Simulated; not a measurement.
BAs (R3m), PBE with spin-orbit coupling, rigid bands: Condition of this run: uniaxial stress along [111] of -16 GPa (compression positive) (the target of the relaxation). band gap 0.91 eV, N_c = 7.94e19 cm⁻³ and N_v = 5.53e18 cm⁻³ at 300 K, conductivity masses of 0.353 mₑ (electrons) and 0.330 mₑ (holes). Take k_BT = 0.02585 eV.

Problem. What built-in voltage has an abrupt junction with N_A = 1e16 and N_D = 1e17 cm⁻³, all dopants ionised?

Solution. V_bi = E_g/e − (k_BT/e) ln(N_c N_v/(N_A N_D)) = 0.91 − 0.02585 × 12.99 = 0.57 V. It follows the computed gap one for one.

Problem. Find the intrinsic carrier density and the intrinsic Fermi level.

Solution. n_i = √(N_c N_v) exp(−E_g/2k_BT) = 2.10e19 × exp(−17.60) = 4.8e11 cm⁻³. The level lies (k_BT/2) ln(N_v/N_c) = -34 meV from mid-gap (positive towards the conduction band). Each 0.1 eV added to the gap lowers n_i by a factor of 6.9.

Problem. A film of it is 8 nm thick. Estimate the confinement energies in an infinite well.

Solution. ħ²π²/(2m t²) = 0.376 eV·nm²/(m/mₑ × t²) gives 16.6 meV for electrons and 17.8 meV for holes, so the gap would widen to about 0.94 eV. Finite barriers and nonparabolic bands lower this, and with several valleys or bands the heaviest mass along the normal sets the lowest level, not this average.

Rigid, parabolic bands with the computed gap; masses take one relaxation time for all states. Geometry: cell and atoms relaxed with PBEsol.
